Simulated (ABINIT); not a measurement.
# A self-consistent single point of SrNiF6 (R-3m, 8 atoms in the cell) with ABINIT

Level of theory: PBEsol, norm-conserving pseudopotentials (PseudoDojo nc-sr-04 PBEsol standard) (plane waves; ABINIT).

Input as run:

```
# SrNiF6, PseudoDojo nc-sr-04 PBEsol standard
pp_dirpath "./"
pseudos "Sr.upf, Ni.upf, F.upf"
acell 4.7595071439 4.7595071439 4.7595071439 Angstrom
rprim
         0.7628913877    0.4404555178    0.4732818054
        -0.7628913877    0.4404555178    0.4732818054
        -0.0000000000   -0.8809111264    0.4732817210
natom 8
ntypat 3
znucl 38 28 9
typat 1 2 3 3 3 3 3 3
xred
         0.5000000000    0.5000000000    0.5000000000
         0.0000000000    0.0000000000    0.0000000000
         0.7221000000    0.7221000000    0.0679500000
         0.2779000000    0.2779000000    0.9320500000
         0.0679500000    0.7221000000    0.7221000000
         0.9320500000    0.2779000000    0.2779000000
         0.7221000000    0.0679500000    0.7221000000
         0.2779000000    0.9320500000    0.2779000000
ecut 49
occopt 1
nband 38
kptopt 1
ngkpt 5 5 5
nshiftk 1
shiftk 0 0 0
nstep 60
toldfe 1.0e-09
diemac 6
prtwf 0
prtden 0
enunit 1
```

Log, with long lists cut:

```
 Symmetries : space group R-3 m (#166); Bravais hR (rhombohedral)

 -outvars: echo values of preprocessed input variables --------
            acell      8.9941650295E+00  8.9941650295E+00  8.9941650295E+00 Bohr
           diemac      6.00000000E+00
             ecut      4.90000000E+01 Hartree
           enunit           1
              ixc     -116133
         kptrlatt        5    0    0      0    5    0      0    0    5
          kptrlen      4.49708251E+01
            natom           8
            nband          38
            ngfft          60      60      60
             nkpt          19
            nstep          60
             nsym          12
           ntypat           3
            rprim      7.6289138770E-01  4.4045551780E-01  4.7328180540E-01
                      -7.6289138770E-01  4.4045551780E-01  4.7328180540E-01
                      -0.0000000000E+00 -8.8091112640E-01  4.7328172100E-01
          spgroup         166
           toldfe      1.00000000E-09 Hartree
            typat      1  2  3  3  3  3  3  3
             xred      5.0000000000E-01  5.0000000000E-01  5.0000000000E-01
                       0.0000000000E+00  0.0000000000E+00  0.0000000000E+00
                       7.2210000000E-01  7.2210000000E-01  6.7950000000E-02
                       2.7790000000E-01  2.7790000000E-01  9.3205000000E-01
                       6.7950000000E-02  7.2210000000E-01  7.2210000000E-01
                       9.3205000000E-01  2.7790000000E-01  2.7790000000E-01
                       7.2210000000E-01  6.7950000000E-02  7.2210000000E-01
                       2.7790000000E-01  9.3205000000E-01  2.7790000000E-01
            znucl       38.00000   28.00000    9.00000

== DATASET  1 ==================================================================

 Real(R)+Recip(G) space primitive vectors, cartesian coordinates (Bohr,Bohr^-1):
 R(1)=  6.8615710  3.9615296  4.2567747  G(1)=  0.0728696  0.0420713  0.0783066
 R(2)= -6.8615710  3.9615296  4.2567747  G(2)= -0.0728696  0.0420713  0.0783066
 R(3)=  0.0000000 -7.9230600  4.2567739  G(3)=  0.0000000 -0.0841426  0.0783065
 Unit cell volume ucvol=  6.9425399E+02 bohr^3
 Angles (23,13,12)=  9.94395272E+01  9.94395272E+01  9.94395272E+01 degrees

 getcut: wavevector=  0.0000  0.0000  0.0000  ngfft=  60  60  60
         ecut(hartree)=     49.000   => boxcut(ratio)=   2.11705

12 -116133 2 -1 1834                          pspcod,pspxc,lmax,lloc,mmax
     nproj     2     2     2

12 -116133 2 -1 1356                          pspcod,pspxc,lmax,lloc,mmax
     nproj     2     2     2

12 -116133 2 -1 832                           pspcod,pspxc,lmax,lloc,mmax
     nproj     2     2     1

   4.29980450E+03                                ecore*ucvol(ha*bohr**3)

_setup2: Arith. and geom. avg. npw (full set) are   11373.272   11373.266

--- !BeginCycle
solver: {iscf: 7, nstep: 60, nline: 4, wfoptalg: 0, }
tolerances: {toldfe: 1.00E-09, }
...

     iter   Etot(hartree)      deltaE(h)  residm     vres2
 ETOT  1  -336.64553177208    -3.366E+02 2.386E-01 8.759E+04
 ETOT  2  -322.71802788091     1.393E+01 4.867E-01 2.700E+05
 ETOT  3  -343.87239255455    -2.115E+01 3.508E-01 5.019E+04
 ETOT  4  -347.05704310573    -3.185E+00 7.595E-02 2.281E+04
 ETOT  5  -348.84705779341    -1.790E+00 1.322E-02 6.258E+03
 ETOT  6  -348.36736026121     4.797E-01 2.604E-03 9.648E+03
   [... 7 lines left out ...]
 ETOT 14  -349.40020736832    -6.444E-06 6.734E-05 1.003E-02
 ETOT 15  -349.40020880019    -1.432E-06 1.675E-04 9.799E-04
 ETOT 16  -349.40020894249    -1.423E-07 4.681E-05 2.981E-07
 ETOT 17  -349.40020894255    -6.474E-11 1.684E-04 9.846E-09
 ETOT 18  -349.40020894255     4.832E-12 3.464E-05 8.478E-09

 At SCF step   18, etot is converged :
  for the second time, diff in etot=  4.832E-12 < toldfe=  1.000E-09

 Cartesian components of stress tensor (hartree/bohr^3)
  sigma(1 1)=  1.99947698E-04  sigma(3 2)= -1.76451301E-12
  sigma(2 2)=  1.99947698E-04  sigma(3 1)=  0.00000000E+00
  sigma(3 3)=  2.38620271E-04  sigma(2 1)=  0.00000000E+00

 ----iterations are completed or convergence reached----

 reduced coordinates (array xred) for    8 atoms
       0.500000000000      0.500000000000      0.500000000000
       0.000000000000      0.000000000000      0.000000000000
       0.722100000000      0.722100000000      0.067950000000
       0.277900000000      0.277900000000      0.932050000000
       0.067950000000      0.722100000000      0.722100000000
       0.932050000000      0.277900000000      0.277900000000
       0.722100000000      0.067950000000      0.722100000000
       0.277900000000      0.932050000000      0.277900000000
 cartesian forces (eV/Angstrom) at end:
    1     -0.00000000000000     0.00000000000000     0.00000000000000
    2     -0.00000000000000     0.00000000000000     0.00000000000000
    3     -0.00000000000000     0.55819888072001     0.28494668941432
    4      0.00000000000000    -0.55819888072001    -0.28494668941432
    5     -0.48341442684679    -0.27909946766072     0.28494663586857
    6      0.48341442684679     0.27909946766072    -0.28494663586857
    7      0.48341442684679    -0.27909946766072     0.28494663586857
    8     -0.48341442684679     0.27909946766072    -0.28494663586857
 frms,max,avg= 3.1336106E-01 5.5819888E-01   0.000E+00  0.000E+00  0.000E+00 e/A
 length scales=  8.994165029484  8.994165029484  8.994165029484 bohr
              =  4.759507143900  4.759507143900  4.759507143900 angstroms
 Fermi (or HOMO) energy (eV) =   0.99285   Average Vxc (eV)= -10.16760
 Eigenvalues (   eV  ) for nkpt=  19  k points:
 kpt#   1, nband= 38, wtk=  0.00800, kpt=  0.0000  0.0000  0.0000 (reduced coord)
-103.00233  -63.53929  -63.43224  -63.43224  -30.52900  -20.46345  -19.62720  -19.54865
 -19.54865  -19.53163  -19.53163  -12.51943  -12.51943  -12.45686   -4.30552   -4.05966
  -4.05966   -2.88750   -2.85220   -2.85220   -2.18855   -1.95409   -1.95409   -1.01886
  -0.92729   -0.92729   -0.33672   -0.33672   -0.31107    0.06146    0.06146    0.57672
   0.58153    0.58153    0.67238    2.06833    2.06833    8.38694
 prteigrs : prtvol=0 or 1, do not print more k-points.

--- !EnergyTerms
comment             : Components of total free energy in Hartree
kinetic             :  1.83638449791483E+02
hartree             :  1.34187268562553E+02
xc                  : -6.17979122164080E+01
Ewald energy        : -1.86974392017397E+02
psp_core            :  6.19341702462773E+00
local_psp           : -3.87917463627623E+02
non_local_psp       : -3.67295764597835E+01
total_energy        : -3.49400208942549E+02
total_energy_eV     : -9.50766320629991E+03
band_energy         : -3.73782624615414E+01
...

-Cartesian components of stress tensor (GPa)         [Pressure= -6.2619E+00 GPa]
- sigma(1 1)=  5.88266339E+00  sigma(3 2)= -5.19137565E-08
- sigma(2 2)=  5.88266337E+00  sigma(3 1)=  0.00000000E+00
- sigma(3 3)=  7.02044957E+00  sigma(2 1)=  0.00000000E+00

 Calculation completed.
```

The run converged in 18 iterations.

The starting cell comes from a database of computed structures (which also holds hypothetical and non-ambient phases and stackings), without a prior relaxation at this level. Its lattice was rescaled by a random factor within 2.5 % of one. With a pressure of about -6 GPa the cell is away from its equilibrium volume at this level.

Cost on one core of a shared machine: roughly 10 min.
